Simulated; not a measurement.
# A self-consistent single point of AgCl (Fm-3m, 2 atoms in the cell) with the unnamed code

Method of the run: PBE0, PAW files made with PBE (plane waves; the unnamed code).

Input:

Unnamed-code input:
```yaml
# AgCl
crystal:
  lattice:
    - [0.000000, 2.829227, 2.829227]
    - [2.829227, 0.000000, 2.829227]
    - [2.829227, 2.829227, 0.000000]
  atoms:
    - { symbol: Ag, position: [0.000000, 0.000000, 0.000000] }
    - { symbol: Cl, position: [0.500000, 0.500000, 0.500000] }
basis:
  ecutwfc: 420.0
kpoints:
  mp_grid: { grid: [8, 8, 8] }
hamiltonian:
  xc: pbe0
  pseudopotentials: { paw: { folder: ./paw }, kind: paw }
scf:
  occupations: { method: fixed }
output:
  forces: true
  eigenvalues: true
  stress: true
```

Log, with long lists cut:

```
WARN output.stress: scf.convergence.dr2_threshold = 1e-7 eV (the SCF's general default) is looser than the 2e-10 eV advised for a printed stress (1e-10 eV for …
WARN output.stress: scf.exx.energy_threshold = 1e-6 eV is looser than the 2e-8 eV advised for a stress under a hybrid functional (1e-8 eV for each atom of the …
WARN dft: RAYON_NUM_THREADS=1 ignored (pool sized by the plan → 1); use --threads N
Pseudopotentials: kind: paw
Pseudopotential: Ag, paw, valence charge 19
Pseudopotential: Cl, paw, valence charge 7
davidson cushion auto → on  (no smearing: the cushion is to keep the highest requested band from converging to the state above it …
Crystal: 2 atoms, lattice volume = 45.293 Å³
Basis set: ecut = 420 eV, 893 PW (Γ), exchange–correlation on 54×54×54 points (8 copies of the dense FFT grid, shifted against one another)
Bands: 17, of which v1, the nominal top of the filled ones, is band 13 counted from 1 (12 counted from 0)
Symmetry: 48 space group operations
Space group: Fm-3m (ITA 225), of the structure as read, at distance tolerance 3.6e-5 Å
k-points: 29 of 512
PAW frozen core: Ag, regenerated for the run's functional, and the local potential with it
PAW frozen core: Cl, regenerated for the run's functional, and the local potential with it
Initial density: superposition of atomic densities (chi_scale 0.1, normalization cell, long waves kept (reshape's long-wave potential 0.00 eV rms))
Initial wavefunctions: pseudopotential atomic-orbital guess
Eigensolver: davidson
Functional: x = pbe(κ = 0.804, μ = 0.2195149727645171), c = pbe(β = 0.06672455060314922), warm-up for x = 0.75 pbe(κ = 0.804, μ = 0.2195149727645171) + 0.25 exact, c = pbe(β = 0.06672455060314922)
   [... inner SCF lines left out ...]
SCF 1 stopped early in 6 iterations: F = -8670.955752 eV  dr2 = 1.74e-6
Functional: x = 0.75 pbe(κ = 0.804, μ = 0.2195149727645171) + 0.25 exact, c = pbe(β = 0.06672455060314922)
Exchange kernel: α = 0.2500, full range, Wigner–Seitz truncation, v(0) = 28191.2519 eV·Å³, q-mesh 8×8×8, nearest image of the exchange supercell L = 32.01 Å, …
SCF 2 stopped early in 6 iterations: F = -8674.733442 eV  dr2 = 6.97e-6
hybrid outer 1: dexx = +1.443e-2 eV, tail = 3.99e-5 eV
Exchange kernel: α = 0.2500, full range, Wigner–Seitz truncation, v(0) = 28191.2519 eV·Å³, q-mesh 8×8×8, nearest image of the exchange supercell L = 32.01 Å, …
SCF 3 converged in 4 iterations: F = -8674.733713 eV  dr2 = 8.08e-10
hybrid outer 2: dexx = +6.950e-7 eV, tail = 3.76e-8 eV, Δε = 2.10e-3 eV (about 7.21e-5 eV left of the loop's levels)
hybrid SCF converged: 2 outer / 10 inner (+6 warm-up), last move |dexx| = 6.95e-7 eV, tail = 3.76e-8 eV
Stability not checked (fock_operator)
Free energy (F): -8674.733714 eV
Frozen-core exchange: fock
Harris-Foulkes:  -8674.733714 eV  (|F-HF|=2.36e-10)
Internal energy: -8674.733714 eV  (E = F + TS)
E sigma→0 (E₀):  -8674.733714 eV
Fermi energy:    5.643362 eV
--- Per-component energies (eV) ---
  E_band       = -448.812581
  E_kinetic    = 622.673082
  E_local      = -3192.503385  (includes V_loc(G=0)·N_el)
  E_nonlocal   = 66.190211
  E_hartree    = 1476.980411
  E_xc         = -203.822556
  E_vxc        = -242.795445  (∫ρ·V_xc dr)
  E_exx        = -106.401083  (= α·E_x^exact, valence–valence)
  E_paw        = -4576.480664  (= ΣΔE_a)
  E_vpaw       = -443.536734  (= ΣTr[D̂ρ^β])
  E_aug_tail   = 0.000496  (compensation charges beyond the density's cutoff)
  E_ewald      = -2760.680686
  E_core_change = -0.689540  (= ΣΔE_core)
  E_smearing   = -0.000000  (= −TS)
  E_closure    = -0.000000  (closes the sum)
  Σ components = -8674.733714   (vs F -8674.733714, Δ=0.00e0)
--- Forces (eV/Å), atoms counted from 1 ---
  atom   1  Ag    -0.00000000     0.00000000    -0.00000000
  atom   2  Cl     0.00000000     0.00000000     0.00000000
  max |Σ_I F_I| component: 6.89e-30 eV/Å
--- Stress (GPa, compression-positive) ---
       -1.265878       0.000000       0.000000
       -0.000000      -1.265878      -0.000000
        0.000000       0.000000      -1.265878
  P = ⅓ Tr σ = -1.2659 GPa (-12.659 kbar)
  The stress holds the Pulay correction. Without it, at fixed plane waves, as pw.x and ABINIT print it: P = -1.3592 GPa
--- Band table (eV; the first three rows and the last of 29) ---
  k-point 0: bands = ["-88.0787", "-50.3045", "-50.3045", "-50.3045", "-10.2491", "2.9754", "2.9754", "2.9754", "2.9778", "2.9778", "3.6767", "3.6767", "3.6767", "8.7714", "18.7748", "18.7748", "18.7748"]
  k-point 1: bands = ["-88.0787", "-50.3048", "-50.3046", "-50.3046", "-10.1938", "2.5231", "2.5231", "2.6384", "3.0200", "3.0200", "3.5220", "4.1938", "4.1938", "9.4416", "17.4258", "18.4851", "18.4851"]
  k-point 2: bands = ["-88.0786", "-50.3057", "-50.3047", "-50.3047", "-10.0556", "1.7575", "1.9800", "1.9800", "3.1292", "3.1292", "3.5370", "4.8989", "4.8989", "10.7659", "15.8011", "17.2276", "17.2276"]
  k-point 28: bands = ["-88.0786", "-50.3059", "-50.3059", "-50.3054", "-9.8007", "1.5714", "1.9294", "1.9294", "3.3552", "3.3944", "3.5001", "3.5001", "4.4879", "12.2101", "15.7905", "15.7905", "16.0396"]
```

The run converged, with 16 iterations in all over 3 SCF loops.

The starting cell comes from a database of computed structures (which also holds hypothetical and non-ambient phases and stackings), without a prior relaxation at this level. Its lattice was rescaled by a random factor within 2.5 % of one. The unnamed code's pressure includes its estimate of the finite-basis (Pulay) stress.

Cost on one core of a shared machine: roughly 80 s.
